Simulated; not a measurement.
We look at the energy of the reaction as written. Reaction: 2 cell B → cell A. A negative value means that the right-hand side lies lower.

Cell A: a slab of PbI2 (CdI2 type, P-3m1) cut along (0001), 6 atoms, hexagonal cell of 4.56 Å (18.0 Å²), symmetry P-3m1, 10.8 Å thick under 16 Å of vacuum, in-plane vectors held at the crystal's; planes from bottom to top: (I | Pb | I) × 2, in two layers with no bond between them; all atoms within 0.5 Å of the crystal's sites, so no reconstruction; spin state with PBE: run without spin, k-point mesh 7×7×1.
```yaml
crystal:
  lattice:
    - [4.55720, 0.00000, 0.00000]
    - [-2.27860, 3.94665, 0.00000]
    - [0.00000, 0.00000, 26.59587]
  atoms:
    - { symbol: Pb, position: [0.00000, 0.00000, 0.36837] }
    - { symbol: I, position: [0.66667, 0.33333, 0.56043] }
    - { symbol: I, position: [0.33333, 0.66667, 0.43957] }
    - { symbol: Pb, position: [0.00000, 0.00000, 0.63163] }
    - { symbol: I, position: [0.66667, 0.33333, 0.29697] }
    - { symbol: I, position: [0.33333, 0.66667, 0.70303] }
```

Cell B: a layer of PbI2 (CdI2 type, P-3m1), 3 atoms, hexagonal cell of 4.56 Å (18.0 Å²), symmetry P-3m1, 3.8 Å thick under 16 Å of vacuum, in-plane vectors held at the crystal's; planes from bottom to top: I | Pb | I; all atoms within 0.5 Å of the crystal's sites, so no reconstruction; spin state with PBE: run without spin, k-point mesh 7×7×1.
```xyz
3
Lattice="4.5572 0.0000 0.0000 -2.2786 3.9467 0.0000 0.0000 0.0000 19.6162" Properties=species:S:1:pos:R:3 pbc="T T T"
Pb     0.0000     0.0000     9.8081
I      2.2786     1.3156     7.9045
I      0.0000     2.6311    11.7117
```

All numbers come from an electronic-structure code, plane waves with PAW, the program's default PAW set, cutoff 420 eV, 500 eV for r2SCAN. The structures are at rest with PBE+D3(BJ), within the held lattices; other levels are single points on them. HSE06 runs on coarser k-point meshes, mended by the PBE difference between the two meshes. Neutral cells; Fermi-Dirac smearing of at most 0.05 eV in the solids, energies taken to zero width. The lattices are those relaxed with PBE+D3(BJ), so at other levels the solids can be strained, which adds to the spread. A dispersion term (D3(BJ), or D4 for r2SCAN) was computed beside these levels and is taken off wherever the name lacks it. No zero-point or thermal terms. The structures are the rest points that the relaxations reached, not proven lowest. The runs are scalar-relativistic, without spin-orbit coupling. Values are for these cell sizes.

Levels: PBE, PBE+D3(BJ), PBEsol, r2SCAN, r2SCAN+D4, HSE06.

Problem. Do the levels agree on the sign?

Solution. too close to call: PBE (0.03), PBEsol (-0.04), r2SCAN (-0.03), HSE06 (0.02); downhill: PBE+D3(BJ) (-0.22), r2SCAN+D4 (-0.15) (values in eV; within 0.05 eV of zero counts as too close to call). The levels span 0.25 eV, from PBE+D3(BJ) (-0.22) to PBE (0.03).
